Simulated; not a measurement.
Band offsets of GaAs less GaP at a (0001) junction, both in the wurtzite type (GaP and GaAs held in this type, which need not be the stable form) on the lattice of GaP strained by -1 %, plain interfaces, from a 6/6 superlattice relaxed at PBE. Every level ran on that geometry; hybrids on coarser meshes.

Methods: PBE (plane waves to 420 eV, PAW); HSE06 (plane waves to 420 eV, PAW); HSE06 with spin-orbit coupling (plane waves to 420 eV, PAW). Geometries and values that name no level are of the first. Values not marked SOC have no spin–orbit coupling; PBE gaps are too small against experiment. Its k-point mesh 9×9×1, Fermi–Dirac width 0.01 eV. HSE06 ran on meshes of its own (6×6×3, 6×6×1); its edges and gaps are taken over the mesh and over extra points off it, mostly where PBE has its edges.

```json
[
 {"level": "PBE", "valence offset (eV)": "+0.70", "conduction offset (eV)": "–", "alignment": "–"},
 {"level": "HSE06 edges, PBE line-up", "valence offset (eV)": "___", "conduction offset (eV)": "___", "alignment": "___"},
 {"level": "HSE06", "valence offset (eV)": "___", "conduction offset (eV)": "___", "alignment": "–"},
 {"level": "HSE06+SOC", "valence offset (eV)": "___", "conduction offset (eV)": "___", "alignment": "___"}
]
```

Task: What belongs in the gaps?

Result: 
- HSE06 edges, PBE line-up, valence offset (eV): +0.74
- HSE06 edges, PBE line-up, conduction offset (eV): -0.33
- HSE06 edges, PBE line-up, alignment: type I
- HSE06, valence offset (eV): +0.78
- HSE06, conduction offset (eV): -0.29
- HSE06+SOC, valence offset (eV): +0.88
- HSE06+SOC, conduction offset (eV): -0.28
- HSE06+SOC, alignment: type I

Against the last row, PBE's valence offset differs by -0.18 eV (PBE less that row).
